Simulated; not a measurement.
Results of PBE (PAW) for wurtzite ZnTe (metastable phase).

Settings: plane-wave cutoff 520 eV, 12×12×6 k mesh (along the axes of the cell as run), Fermi–Dirac smearing 0.01 eV, scalar-relativistic PAW data made under PBE.

The cell is scaled about its equilibrium volume:

Shape and atoms are relaxed at each volume.

| V (Å³/atom) | P (GPa) | direct gap at Γ (eV) | c (Å) | a (Å) |
|---|---|---|---|---|
| 28.342 | 1.90 | 1.287 | 7.084 | 4.299 |
| 28.933 | 0.89 | 1.191 | 7.130 | 4.329 |
| 29.523 | -0.02 | 1.100 | 7.174 | 4.360 |
| 30.114 | -0.83 | 1.009 | 7.221 | 4.389 |
| 30.704 | -1.55 | 0.925 | 7.264 | 4.419 |

A straight line through the gaps at Γ against ln V gives a volume deformation potential dE_g(Γ)/d ln V of -4.5 eV: the gap at Γ widens under compression.

Note: the volume lies 7 % above that of the published cell; the bulk modulus comes from volumes at which shape and atoms were relaxed.

Spin–orbit coupling is not included; with these elements it can move the gap by several tenths of an eV or more.
